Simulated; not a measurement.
The parent structure is TiC in the rock salt structure (space group Fm-3m, No. 225; a = 4.333 Å; relaxed with 0.1 eV smearing). Axes: x, y, z lie along the cube axes.

Computed with PBE, scalar-relativistic without spin-orbit coupling, earlier PAW set.

One thing is altered: the cell is compressed by 3.76 % along y with no lateral relaxation, atoms relaxed at fixed cell.

Question: Predict the stress tensor and what it implies for the stiffness.

Answer: Stress of the strained cell less that of the base (GPa, compression positive):
```
    4.9     0.0     0.0
    0.0    23.7     0.0
    0.0     0.0     4.9
```

Then −Δσ_ii/ε with ε = -0.0376 gives secant stiffness values (nonlinear terms included at this strain): C22 ≈ 629 GPa, C12 ≈ 129 GPa and C23 ≈ 129 GPa.

As a check, the harmonic strain energy −½ V₀ Δσ:ε is 28 meV/atom; the computed energy rise is 26 meV/atom.

Stability against distortions was not tested. All final runs are without spin polarisation.
